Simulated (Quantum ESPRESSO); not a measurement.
# How a calculation on MgSe2 (Pa-3, 12 atoms in the cell) responds to its settings

```xyz
12
Lattice="6.4600 0.0000 0.0000 0.0000 6.4600 0.0000 0.0000 0.0000 6.4600" Properties=species:S:1:pos:R:3 pbc="T T T"
Mg     3.2300     3.2300     0.0000
Mg     0.0000     3.2300     3.2300
Mg     0.0000     0.0000     0.0000
Mg     3.2300     0.0000     3.2300
Se     0.6861     5.7739     2.5439
Se     5.7739     0.6861     3.9161
Se     2.5439     0.6861     5.7739
Se     3.9161     5.7739     0.6861
Se     3.9161     3.9161     3.9161
Se     2.5439     2.5439     2.5439
Se     5.7739     2.5439     0.6861
Se     0.6861     3.9161     5.7739
```

Base run A: LDA (PZ), GBRV 1.5 ultrasoft (LDA) pseudopotentials in Quantum ESPRESSO, self-consistent single point.

Its settings: ecutwfc = 40 Ry; ecutrho = 200 Ry; occupations = smearing; smearing = gaussian; degauss = 0.00147 Ry; potentials = {Mg: mg_lda_v1.4.uspp.F.UPF, Se: se_lda_v1.uspp.F.UPF}; K_POINTS = automatic 2 2 2 0 0 0; conv_thr = 1e-11 Ry; mixing_beta = 0.7.

The starting cell comes from a database of computed structures (which also holds hypothetical and non-ambient phases and stackings), without a prior relaxation at this level. Another mesh or the band path of this cell gives a smaller gap, so this value is not converged in the mesh.

Total energies depend on the potentials, the functional and any Hubbard or dispersion term, so they are compared only between runs that share all of them.

Run A gave: pressure (GPa) -2.38; largest force (eV/Å) 0.064; gap on the mesh (eV) 1.783; valence electrons 88.

Runs:
- B: ecutwfc: 40 Ry → 90 Ry; ecutrho: 200 Ry → default; pseudopotentials: {Mg: mg_lda_v1.4.uspp.F.UPF, Se: se_lda_v1.uspp.F.UPF} → {Mg: Mg.upf, Se: Se.upf} [LDA (PW92), PseudoDojo standard norm-conserving (LDA)]
- C: ecutwfc: 40 Ry → 110 Ry; ecutrho: 200 Ry → 660 Ry; pseudopotentials: {Mg: mg_lda_v1.4.uspp.F.UPF, Se: se_lda_v1.uspp.F.UPF} → {Mg: Mg.pz-spn-kjpaw_psl.1.0.0.UPF, Se: Se.pz-n-kjpaw_psl.1.0.0.UPF}
- D: ecutwfc: 40 Ry → 110 Ry; ecutrho: 200 Ry → 660 Ry; pseudopotentials: {Mg: mg_lda_v1.4.uspp.F.UPF, Se: se_lda_v1.uspp.F.UPF} → {Mg: Mg.pz-spn-rrkjus_psl.1.0.0.UPF, Se: Se.pz-n-rrkjus_psl.1.0.0.UPF}
- E: ecutwfc: 40 Ry → 110 Ry; ecutrho: 200 Ry → 660 Ry; pseudopotentials: {Mg: mg_lda_v1.4.uspp.F.UPF, Se: se_lda_v1.uspp.F.UPF} → {Mg: Mg.pz-spn-kjpaw_psl.1.0.0.UPF, Se: Se.pz-dn-kjpaw_psl.1.0.0.UPF}
- F: ecutwfc: 40 Ry → 110 Ry; ecutrho: 200 Ry → 660 Ry; pseudopotentials: {Mg: mg_lda_v1.4.uspp.F.UPF, Se: se_lda_v1.uspp.F.UPF} → {Mg: Mg.pz-spn-rrkjus_psl.1.0.0.UPF, Se: Se.pz-dn-rrkjus_psl.1.0.0.UPF} [LDA (PZ), PSlibrary ultrasoft (LDA, semicore)]

Problem. What does run B change against A?

Solution. The pressure moves little (-2.38 to -2.34 GPa), the largest force goes from 0.064 to 0.049 eV/Å and the gap on the mesh goes from 1.783 to 1.761 eV.

Problem. What does run F change against A?

Solution. The pressure moves little (-2.38 to -2.44 GPa), the largest force goes from 0.064 to 0.069 eV/Å and the gap on the mesh stays at 1.783 eV.

| run | pressure (GPa) | largest force (eV/Å) | gap on the mesh (eV) | valence electrons |
|---|---|---|---|---|
| A | -2.38 | 0.064 | 1.783 | 88 |
| B | -2.34 | 0.049 | 1.761 | 168 |
| C | -2.26 | 0.102 | 1.772 | 88 |
| D | -2.24 | 0.099 | 1.785 | 88 |
| E | -2.48 | 0.068 | 1.778 | 168 |
| F | -2.44 | 0.069 | 1.783 | 168 |
